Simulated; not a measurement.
zinc blende ZnS, (111) cell, strained to BeTe (held in plane at the lattice of BeTe): strain +4.05 and +4.05 % in plane, -2.23 % along the normal after relaxing.

```yaml
crystal:
  lattice:
    - [4.00496, 0.00000, 0.00000]
    - [-2.00248, 3.46840, 0.00000]
    - [0.00000, 0.00000, 9.21797]
  atoms:
    - { symbol: Zn, position: [0.00000, 0.00000, 0.99696] }
    - { symbol: S, position: [0.00000, 0.00000, 0.25304] }
    - { symbol: Zn, position: [0.33333, 0.66667, 0.33030] }
    - { symbol: S, position: [0.33333, 0.66667, 0.58637] }
    - { symbol: Zn, position: [0.66667, 0.33333, 0.66363] }
    - { symbol: S, position: [0.66667, 0.33333, 0.91970] }
```

Methods: PBE (plane waves to 420 eV, PAW); HSE06 (plane waves to 420 eV, PAW); HSE06 with spin-orbit coupling (plane waves to 420 eV, PAW). Geometries and values that name no level are of the first. Values not marked SOC have no spin–orbit coupling; PBE gaps are too small against experiment. Fermi–Dirac width 0.01 eV. HSE06 ran on meshes of its own (6×6×2); its edges and gaps are taken over the mesh and over extra points off it, mostly where PBE has its edges.

All levels ran on one geometry.

```
level       mesh  gap (eV)  valence edge over the mean potential (eV)  conduction edge (eV)
---------  -----  --------  -----------------------------------------  --------------------
HSE06      6×6×2      2.74                                       1.13                  3.87
HSE06+SOC  6×6×2      2.74                                       1.13                  3.87
```
